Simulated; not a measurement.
The starting structures come from a database of crystals and need not be the phases stable at ambient conditions.

 Where the default PAW files enter, the runs use the earlier of the program's two default sets.

Crystal: BaHCl (P4/nmm, not sure to be the ambient phase, 6 atoms a cell, 23.7 Å³ an atom); both levels run on this one cell.

Complex bands along the normal of (001) by the program (plane waves, PAW, no spin-orbit coupling). r2SCAN gives a gap of 3.82 eV and a slowest mid-gap decay of 0.391 1/Å.

### Question
What does PBE give on the same cell, and what does that do to the current through 2 nm?

### Answer
Gap 3.44 eV, κ = 0.361 1/Å. The mid-gap transmission through 2 nm changes by exp(2 × 20 × (0.391 − 0.361)) = a factor of 3.3 against r2SCAN.

The program is an electronic-structure code.
